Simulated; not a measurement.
These are PBE (plane waves to 420 eV, PAW) values and carry that method's errors.

Host crystal: monoclinic HfO2, with a band gap (PBE, scalar-relativistic without spin-orbit coupling).

Planar average of the electrostatic potential across the slab, in eV from the highest filled level, for As on a O site (middle of the slab) in a 2x1 cell of the 1x1 (100) surface of monoclinic HfO2 (cut with top plane 2 O):

```tsv
z (Å)	V (eV)
5.34	5.63
5.64	5.63
5.94	5.63
6.23	5.63
6.53	5.63
6.83	5.63
7.13	5.62
7.42	5.62
7.72	5.60
8.02	5.55
8.31	5.43
8.61	5.08
8.91	4.05
9.20	0.84
9.50	-2.41
9.80	-4.72
10.09	-6.24
10.39	-7.27
10.69	-8.43
10.98	-9.14
11.28	-7.85
11.58	-6.58
11.88	-7.14
12.17	-8.03
12.47	-8.74
12.77	-8.11
13.06	-7.87
13.36	-6.93
13.66	-5.42
13.95	-3.57
14.25	-2.78
14.55	-3.01
14.84	-4.19
15.14	-5.74
15.44	-6.80
15.73	-7.66
16.03	-8.63
16.33	-9.13
16.63	-8.28
16.92	-7.53
17.22	-7.70
17.52	-9.22
17.81	-8.99
18.11	-7.84
18.41	-6.70
18.70	-5.72
19.00	-3.85
19.30	-1.14
19.59	2.28
19.89	4.54
20.19	5.12
20.48	5.34
20.78	5.41
21.08	5.44
21.38	5.45
21.67	5.46
21.97	5.46
22.27	5.46
22.56	5.46
22.86	5.46
23.16	5.46
23.45	5.46
```

Slab: 48 atoms, 9.3 Å thick at the start (thin: gaps and levels are the slab's own); k 2x4x1, smearing 0.01 eV, dipole-corrected; 4 atoms held, the rest relaxed; no symmetry held; spin-polarised, ending with about 1.0 μB a cell; orders that need a larger cell were not tried, no spin-orbit, no U.

The vacuum level lies 5.46 eV above the highest filled level over the top face and 5.63 eV above it under the bottom face.
